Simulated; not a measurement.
# SnSe: response to strain

Take SnSe in the rock salt structure (space group Fm-3m, No. 225; a = 6.060 Å) as the base. Axes: x, y, z lie along the cube axes.

Strains are applied to the cell and any free atomic positions relax; under biaxial strain the out-of-plane vector relaxes too.

The values are results of PBE, no spin-orbit coupling, earlier PAW set, not measurements.

Notes on the quantities. energy relative to the base: free energy F; pressure: mean of the normal stresses, compression positive.

```csv
variant,energy relative to the base,space group,pressure,volume per atom
base,0 meV/atom,Fm-3m (No. 225),0.0 GPa,27.82 Å³
"biaxial strain −1.48 %, plane normal [001], relaxed out of plane",+5.3 meV/atom,I4/mmm (No. 139),1.4 GPa,27.08 Å³
uniaxial strain ε_yy = −1.33 %,+2.0 meV/atom,I4/mmm (No. 139),0.7 GPa,27.45 Å³
tensor shear ε_xz = −1.13 %,+0.8 meV/atom,Immm (No. 71),0.0 GPa,27.82 Å³
```

The mesh was chosen for an insulator and is coarse for the gapless case. Stability against distortions was not tested. All final runs are without spin polarisation.
